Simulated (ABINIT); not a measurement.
# Worked example: self-consistent single point of Co₂As (P-6m2, 3 atoms in the cell) in ABINIT

Method of the run: PBEsol, norm-conserving pseudopotentials (PseudoDojo nc-sr-04 PBEsol standard) (plane waves; ABINIT 10.0.3).

Input:

```
# Co2As, PseudoDojo nc-sr-04 PBEsol standard
pp_dirpath "./"
pseudos "Co.upf, As.upf"
acell 7.2743611978 7.2743611978 5.1284294639
rprim
         1.0000000000   -0.0000000102    0.0000000000
        -0.4999999911    0.8660254089    0.0000000000
         0.0000000000    0.0000000000    1.0000000000
natom 3
ntypat 2
znucl 27 33
typat 1 1 2
xred
         0.6666666667    0.3333333333    0.0000000000
         0.3333333333    0.6666666667    0.5000000000
         0.0000000000    0.0000000000    0.5000000000
ecut 48
ixc -116133
nsppol 2
spinat
      0 0 3
      0 0 3
      0 0 0
occopt 3
tsmear 0.00367493
nband 36
kptopt 1
ngkpt 7 7 8
nshiftk 1
shiftk 0 0 0
nstep 100
tolvrs 1.0e-11
prtwf 0
prtden 0
enunit 1
```

The program printed (abridged):

```
 Symmetries : space group P-6 m 2 (#187); Bravais hP (primitive hexag.)

 -outvars: echo values of preprocessed input variables --------
            acell      7.2743611978E+00  7.2743611978E+00  5.1284294639E+00 Bohr
             ecut      4.80000000E+01 Hartree
           enunit           1
              ixc     -116133
         kptrlatt        7    0    0      0    7    0      0    0    8
          kptrlen      4.10274357E+01
            natom           3
            nband          36
            ngfft          48      48      32
             nkpt          40
           nspden           2
           nsppol           2
            nstep         100
             nsym          12
           ntypat           2
           occopt           3
            rprim      1.0000000000E+00 -1.0200000000E-08  0.0000000000E+00
                      -4.9999999110E-01  8.6602540890E-01  0.0000000000E+00
                       0.0000000000E+00  0.0000000000E+00  1.0000000000E+00
          spgroup         187
           spinat      0.0000000000E+00  0.0000000000E+00  3.0000000000E+00
                       0.0000000000E+00  0.0000000000E+00  3.0000000000E+00
                       0.0000000000E+00  0.0000000000E+00  0.0000000000E+00
           tolvrs      1.00000000E-11
           tsmear      3.67493000E-03 Hartree
            typat      1  1  2
             xred      6.6666666670E-01  3.3333333330E-01  0.0000000000E+00
                       3.3333333337E-01  6.6666666663E-01  5.0000000000E-01
                       3.3333558136E-11 -3.3333299084E-11  5.0000000000E-01
            znucl       27.00000   33.00000

== DATASET  1 ==================================================================

 Real(R)+Recip(G) space primitive vectors, cartesian coordinates (Bohr,Bohr^-1):
 R(1)=  7.2743612 -0.0000001  0.0000000  G(1)=  0.1374691  0.0793678  0.0000000
 R(2)= -3.6371805  6.2997816  0.0000000  G(2)=  0.0000000  0.1587357  0.0000000
 R(3)=  0.0000000  0.0000000  5.1284295  G(3)=  0.0000000  0.0000000  0.1949915
 Unit cell volume ucvol=  2.3501996E+02 bohr^3
 Angles (23,13,12)=  9.00000000E+01  9.00000000E+01  1.20000000E+02 degrees

 getcut: wavevector=  0.0000  0.0000  0.0000  ngfft=  48  48  32
         ecut(hartree)=     48.000   => boxcut(ratio)=   2.00069

12 -116133 2 -1 1388                          pspcod,pspxc,lmax,lloc,mmax
     nproj     2     2     2

12 -116133 2 -1 1342                          pspcod,pspxc,lmax,lloc,mmax
     nproj     2     2     2

   3.25251317E+03                                ecore*ucvol(ha*bohr**3)

_setup2: Arith. and geom. avg. npw (full set) are    3732.217    3732.200

--- !BeginCycle
solver: {iscf: 7, nstep: 100, nline: 4, wfoptalg: 0, }
tolerances: {tolvrs: 1.00E-11, }
...

     iter   Etot(hartree)     deltaE(h) residm    vres2    magn
 ETOT  1  -410.99247672001    -4.11E+02 4.25E-01 5.40E+02 2.581
 ETOT  2  -410.42575815127     5.67E-01 5.85E-02 1.40E+04 1.804
 ETOT  3  -411.45786259903    -1.03E+00 4.32E-02 1.54E+03 2.115
 ETOT  4  -411.57530647315    -1.17E-01 1.42E-02 1.36E+02 1.869
 ETOT  5  -411.58900733799    -1.37E-02 6.23E-03 1.33E+01 1.821
 ETOT  6  -411.59026606220    -1.26E-03 3.38E-03 1.31E+00 1.748
   [... 11 lines left out ...]
 ETOT 18  -411.59074490286    -2.69E-10 1.06E-04 1.16E-07 1.511
 ETOT 19  -411.59074490287    -7.11E-12 8.96E-05 2.13E-08 1.511
 ETOT 20  -411.59074490288    -1.33E-11 8.23E-05 5.39E-09 1.511
 ETOT 21  -411.59074490288     1.71E-13 7.77E-05 1.50E-09 1.511
 ETOT 22  -411.59074490288     0.00E+00 7.04E-05 3.44E-12 1.511

 At SCF step   22       vres2   =  3.44E-12 < tolvrs=  1.00E-11 =>converged.

 Cartesian components of stress tensor (hartree/bohr^3)
  sigma(1 1)= -6.20863543E-05  sigma(3 2)=  0.00000000E+00
  sigma(2 2)= -6.20863565E-05  sigma(3 1)=  0.00000000E+00
  sigma(3 3)= -5.00902609E-06  sigma(2 1)= -4.51969033E-12

 Integrated electronic and magnetization densities in atomic spheres:
 Radius=ratsph(iatom), smearing ratsm=  0.0000. Diff(up-dn)=approximate z local magnetic moment.
 Atom    Radius    up_density   dn_density  Total(up+dn)  Diff(up-dn)
    1   2.00000     8.117017     7.150875     15.267893     0.966142
    2   2.00000     8.016205     7.404647     15.420851     0.611558
    3   2.00000     6.207074     6.219447     12.426521    -0.012373
  Sum:             22.340296    20.774969     43.115265     1.565327
 Total magnetization (from the atomic spheres):             1.565327
 Total magnetization (exact up - dn):                       1.511160

 ----iterations are completed or convergence reached----

 reduced coordinates (array xred) for    3 atoms
       0.666666666700      0.333333333300      0.000000000000
       0.333333333367      0.666666666633      0.500000000000
       0.000000000033     -0.000000000033      0.500000000000
 cartesian forces (eV/Angstrom) at end:
    1      0.00000000000000    -0.00000000000000    -0.00000000000000
    2     -0.00000000000000     0.00000000000000    -0.00000000000000
    3      0.00000000000000     0.00000000000000    -0.00000000000000
 frms,max,avg= 4.8075805E-23 1.0652957E-22   0.000E+00  0.000E+00  0.000E+00 e/A
 length scales=  7.274361197800  7.274361197800  5.128429463900 bohr
              =  3.849426152927  3.849426152927  2.713847988157 angstroms
 Fermi (or HOMO) energy (eV) =  11.81358   Average Vxc (eV)= -14.14723
 Eigenvalues (   eV  ) for nkpt=  40  k points, SPIN UP:
 kpt#   1, nband= 36, wtk=  0.00255, kpt=  0.0000  0.0000  0.0000 (reduced coord)
 -83.17631  -83.07584  -46.80800  -46.63852  -46.63852  -46.51061  -46.51061  -46.37866
 -24.74308  -24.63270  -24.63270  -24.58828  -24.58828   -3.17172    6.16114    6.16114
   7.94967    9.28383    9.58573    9.58573    9.92679    9.92679   11.03792   11.03792
  13.03329   14.47915   14.47915   15.50295   15.50295   15.66926   20.68922   22.81725
  29.73591   31.09957   31.10368   31.28600
 prteigrs : prtvol=0 or 1, do not print more k-points.

 Eigenvalues (   eV  ) for nkpt=  40  k points, SPIN DOWN:
 kpt#   1, nband= 36, wtk=  0.00255, kpt=  0.0000  0.0000  0.0000 (reduced coord)
 -82.46789  -82.21864  -46.04278  -46.04278  -45.66751  -45.59706  -45.59706  -45.58412
 -24.74329  -24.63399  -24.63399  -24.59152  -24.59152   -3.18322    6.35568    6.35568
   8.65923    9.89078   10.18306   10.18306   10.71098   10.71098   11.85986   11.85986
  13.42659   14.98733   14.98733   15.65094   15.65094   15.66735   20.93702   22.99857
  29.84892   31.13027   31.16059   31.29027
 prteigrs : prtvol=0 or 1, do not print more k-points.

--- !EnergyTerms
comment             : Components of total free energy in Hartree
kinetic             :  2.12379965114606E+02
hartree             :  1.00501838954142E+02
xc                  : -7.93191666343747E+01
Ewald energy        : -2.69128122210533E+02
psp_core            :  1.38393063175014E+01
local_psp           : -2.99363689165483E+02
non_local_psp       : -9.04963601685243E+01
internal            : -4.11586227792666E+02
'-kT*entropy'       : -4.51711021332550E-03
total_energy        : -4.11590744902879E+02
total_energy_eV     : -1.11999537527756E+04
band_energy         : -3.45955489022953E+01
...

-Cartesian components of stress tensor (GPa)         [Pressure=  1.2669E+00 GPa]
- sigma(1 1)= -1.82664330E+00  sigma(3 2)=  0.00000000E+00
- sigma(2 2)= -1.82664336E+00  sigma(3 1)=  0.00000000E+00
- sigma(3 3)= -1.47370611E-01  sigma(2 1)= -1.32973858E-07

 Calculation completed.
```

The run converged in 22 iterations.

The starting cell comes from a database of computed structures (which also holds hypothetical and non-ambient phases and stackings), without a prior relaxation at this level. Its lattice was rescaled by a random factor within 2.5 % of one. The magnetic order is the one reached from the typed start; others were not searched systematically.

Cost on one core of a shared machine: roughly 10 min.
